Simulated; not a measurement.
Step 1 of the relaxation of Ti on the Zr site in polar orthorhombic ZrO2, charge 0: positions (Å) and forces (eV/Å). All values below come from PBE, PAW (plane waves to 420 eV). 2×2×2 shifted k-points, no spin polarisation. The relaxation began from host sites, with small random moves.

```
96
Lattice="10.6476 0.0000 0.0000 0.0000 10.1959 0.0000 0.0000 0.0000 10.2564" Properties=species:S:1:pos:R:3:forces:R:3 pbc="T T T"
Ti     0.1209     1.3156     1.3465    0.6634   -0.6113   -0.3105
Zr     2.5470     1.3578     3.8577   -0.4864   -0.0998    0.4616
Zr     2.8701     3.7356     1.3681   -0.9037    0.3287   -0.8862
Zr     5.1606     3.7435     3.8845    0.2580   -0.1168    0.6084
O      0.7000     0.3541     3.0971   -0.3396    0.3140   -0.7464
O      1.2446     2.7453     0.0168   -0.9624   -0.5421    1.0220
O      1.5151     2.7134     2.6034   -0.9747   -0.2421   -0.0764
O      1.9726     0.3598     0.5424   -0.9427   -0.3001    1.0866
O      3.3839     4.7738     3.1535    0.1609   -0.1238    0.0662
O      3.8690     2.3770     0.0624    0.5149    0.1434    0.2843
O      4.1133     2.3677     2.6173    0.3289    0.0228    0.0810
O      4.5956     4.7643     0.5901    0.3053    0.2145    0.0275
Zr     0.1638     1.3467     6.4614    0.3545    0.0469    0.3358
Zr     2.5162     1.3960     9.0619   -0.5021   -0.6502   -0.7945
Zr     2.8243     3.7345     6.4550   -0.0670    0.1006    0.0282
Zr     5.1536     3.7481     9.0232    0.0980   -0.0723   -0.1520
O      0.7325     0.3779     8.3131   -0.3942   -0.6287   -0.1978
O      1.2099     2.7233     5.1895   -0.0475    0.0488   -0.3148
O      1.4574     2.7296     7.7400   -0.0189    0.2088   -0.1419
O      1.9423     0.3389     5.7077   -0.0873   -0.1645   -0.2662
O      3.3896     4.7683     8.2829   -0.0110   -0.0112   -0.0500
O      3.8684     2.3642     5.1849   -0.0322    0.0893   -0.1717
O      4.1273     2.3677     7.7512   -0.0345    0.2445    0.0069
O      4.6105     4.7677     5.7093   -0.0674   -0.0593   -0.0516
Zr     0.1587     6.4599     1.3331    0.1912   -0.5371   -0.0789
Zr     2.4910     6.4562     3.8913   -0.0159   -0.0026    0.1849
Zr     2.8270     8.7942     1.2920   -0.2500    0.9758    0.4843
Zr     5.1644     8.8479     3.8889   -0.1057   -0.0003    0.2439
O      0.7138     5.4299     3.1440    0.0195   -0.1724    0.0144
O      1.1997     7.8263     0.0479    0.4401   -0.1604    0.3652
O      1.4586     7.8191     2.6276    0.1352    0.2144   -0.1942
O      1.9400     5.4209     0.5868    0.1534    0.1914    0.1097
O      3.3823     9.8642     3.1394   -0.0234   -0.1213   -0.1417
O      3.8676     7.4791     0.0548    0.0740   -0.2970   -0.0711
O      4.1276     7.4760     2.6201   -0.0693   -0.0729   -0.2321
O      4.6057     9.8572     0.5801   -0.0751    0.0208    0.1601
Zr     0.1685     6.4473     6.4621   -0.1903   -0.3667    0.1165
Zr     2.5015     6.4496     9.0298   -0.2359   -0.4667   -0.3375
Zr     2.8226     8.8432     6.4492    0.2375    0.2174    0.4314
Zr     5.1659     8.8397     9.0291    0.0447    0.4336   -0.5068
O      0.7177     5.4325     8.2841   -0.0124   -0.1267   -0.0050
O      1.2074     7.8174     5.1784   -0.0738    0.1648   -0.0011
O      1.4670     7.8236     7.7446   -0.0614   -0.0145    0.0662
O      1.9321     5.4330     5.7109    0.1913   -0.1187   -0.0238
O      3.3896     9.8630     8.2830   -0.0067   -0.0376   -0.0283
O      3.8578     7.4691     5.1787    0.0422    0.0291   -0.0468
O      4.1265     7.4719     7.7413    0.0269   -0.0821    0.1018
O      4.6106     9.8651     5.7155   -0.1189   -0.1305   -0.1818
Zr     5.4823     1.3512     1.3225    0.5912   -0.3743   -0.3419
Zr     7.8445     1.3390     3.8399   -0.5136    0.5061    1.1815
Zr     8.1420     3.7879     1.3687    0.3021   -0.4210   -0.5159
Zr    10.5117     3.7048     3.8561    0.0734    0.2962    0.8406
O      6.0483     0.3231     3.1476   -0.0842    0.1297   -0.2006
O      6.5265     2.7174     0.0514   -0.1574    0.2949    0.0461
O      6.7809     2.7178     2.6242   -0.0612    0.1679   -0.2433
O      7.2833     0.3415     0.5283   -0.1779   -0.4662    0.6373
O      8.7152     4.7641     3.1520   -0.0339   -0.0599   -0.0605
O      9.1795     2.3680     0.1146    0.6121   -0.0847    0.0169
O      9.4422     2.3347     2.6662    0.9074   -0.3185   -1.2760
O      9.9192     4.8159     0.5510   -0.2106   -0.3916    0.1670
Zr     5.4915     1.3502     6.4636    0.1193   -0.0967   -0.1644
Zr     7.8041     1.4072     8.9991    0.3938   -1.2919    0.4892
Zr     8.1417     3.7413     6.4521    0.1879    0.0091   -0.3098
Zr    10.4662     3.6916     8.9970    0.5639    0.6563    0.5876
O      6.0447     0.3367     8.2692   -0.0234   -0.0240    0.0157
O      6.5275     2.7188     5.1776   -0.1066    0.1363   -0.0146
O      6.7753     2.7292     7.7518   -0.1042    0.3006   -0.2123
O      7.2660     0.3275     5.7203    0.1321   -0.0342   -0.2128
O      8.7022     4.7629     8.2701    0.0040   -0.1266   -0.0139
O      9.1825     2.3749     5.1896    0.1082   -0.1202   -0.1346
O      9.4449     2.3640     7.7452   -0.2763    0.0321    0.0480
O      9.9270     4.7659     5.7035    0.0307   -0.0246   -0.0466
Zr     5.4856     6.4547     1.3207    0.0211    0.0615    0.0468
Zr     7.8142     6.4550     3.8920    0.1614   -0.0432    0.3521
Zr     8.1768     8.7998     1.3627   -0.7276    0.8777   -0.8595
Zr    10.5026     8.8709     3.9424   -0.1200   -0.3027   -0.5753
O      6.0398     5.4285     3.1414    0.1467    0.0226   -0.0884
O      6.5256     7.8183     0.0482    0.0369   -0.1891    0.2611
O      6.7820     7.8289     2.6268   -0.0104   -0.1756   -0.0035
O      7.2680     5.4328     0.5768   -0.1788    0.0571    0.1608
O      8.6790     9.8975     3.1071    0.6517   -0.8331    0.1444
O      9.1949     7.4764     0.0523    0.0286   -0.1517    0.0464
O      9.4515     7.4651     2.6192   -0.1413    0.3118    0.2989
O      9.9189     9.8049     0.5880    1.1652    2.1540    1.0721
Zr     5.4942     6.4572     6.4551   -0.2066   -0.0191    0.1181
Zr     7.8218     6.4459     9.0161    0.1475    0.1414   -0.2268
Zr     8.1525     8.8343     6.4530   -0.1660    0.3310    0.5915
Zr    10.5067     8.8022     9.0618   -0.4588    1.1695   -1.3250
O      6.0538     5.4266     8.2781   -0.0596    0.0022    0.0410
O      6.5204     7.8175     5.1825    0.0802   -0.0408   -0.1272
O      6.7913     7.8217     7.7476   -0.1089   -0.0974   -0.0490
O      7.2652     5.4240     5.7195   -0.0244    0.1922   -0.2235
O      8.7062     9.8629     8.2678    0.0736    0.1980    0.0264
O      9.1915     7.4707     5.1751   -0.0332    0.0553   -0.1206
O      9.4364     7.4731     7.7445    0.1955   -0.1311    0.0835
O      9.9267     9.8563     5.7084    0.1214    0.0339   -0.2049
```

The cell's energy here lies 1.29 eV above the relaxed end, reached after 7 steps.
